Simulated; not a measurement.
MgO: response to strain

Consider MgO in the rock salt structure (space group Fm-3m, No. 225; a = 4.2141 Å). Axes: x, y, z lie along the cube axes.

Strains are applied to the cell and any free atomic positions relax; under biaxial strain the out-of-plane vector relaxes too.

Level of theory: plane-wave PAW DFT at the PBEsol level (unnamed code 420 eV), no spin-orbit coupling.

Notes on the quantities. pressure: mean of the normal stresses, compression positive; energy relative to the base: free energy F.

```tsv
change	pressure	energy relative to the base	volume per atom	electron mass
base	0.01 GPa	0 meV/atom	9.35 Å³	0.34 mₑ (at Γ)
biaxial strain −2.50 %, plane normal [111], relaxed out of plane	7.22 GPa	+15 meV/atom	8.97 Å³	0.34 to 0.36 mₑ, depending on direction (at Γ)
biaxial strain −2.08 %, plane normal [111], relaxed out of plane	5.90 GPa	+10 meV/atom	9.03 Å³	–
biaxial strain −1.67 %, plane normal [111], relaxed out of plane	4.66 GPa	+6.6 meV/atom	9.10 Å³	0.35 mₑ (at Γ)
biaxial strain −1.25 %, plane normal [111], relaxed out of plane	3.42 GPa	+3.7 meV/atom	9.16 Å³	0.35 mₑ (at Γ)
biaxial strain −0.83 %, plane normal [111], relaxed out of plane	2.24 GPa	+1.6 meV/atom	9.23 Å³	0.35 mₑ (at Γ)
biaxial strain +0.83 %, plane normal [111], relaxed out of plane	-2.08 GPa	+1.6 meV/atom	9.48 Å³	0.34 mₑ (at Γ)
biaxial strain +1.25 %, plane normal [111], relaxed out of plane	-3.08 GPa	+3.5 meV/atom	9.55 Å³	0.33 mₑ (at Γ)
biaxial strain +1.67 %, plane normal [111], relaxed out of plane	-4.04 GPa	+6.1 meV/atom	9.61 Å³	0.33 mₑ (at Γ)
biaxial strain +2.50 %, plane normal [111], relaxed out of plane	-5.85 GPa	+13 meV/atom	9.74 Å³	0.33 mₑ (at Γ)
```

The levels and masses belong to the bands next to the band gap. Masses are band curvatures over ±0.01 Å⁻¹ around the edge. Whether these cells are dynamically stable was not tested.
